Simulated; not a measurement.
Consider Bi$_{2}$Te$_{3}$ in the Bi2Te3 type structure (space group R-3m, No. 166; a = 4.387 Å, c = 30.286 Å (hexagonal axes)). Axes: x lies along a and z along c of the hexagonal cell.

All numbers come from plane-wave PAW DFT at the PBE-D3(BJ) level (unnamed code 420 eV), spin-orbit coupling left out.

One thing is altered: a pure shear with ε_xy = ε_yx = -0.0085; the atoms relax in the strained cell.

### Question
Predict the stress tensor and what it implies for the stiffness.

### Answer
Stress of the strained cell less that of the base (GPa, compression positive):
```
   0.01    0.48   -0.31
   0.48    0.01   -0.01
  -0.31   -0.01    0.01
```

Then −Δσ/γ with γ = 2ε = -0.0170 gives relaxed-ion elastic constants: C66 ≈ 28 GPa.

Stability against distortions was not tested.
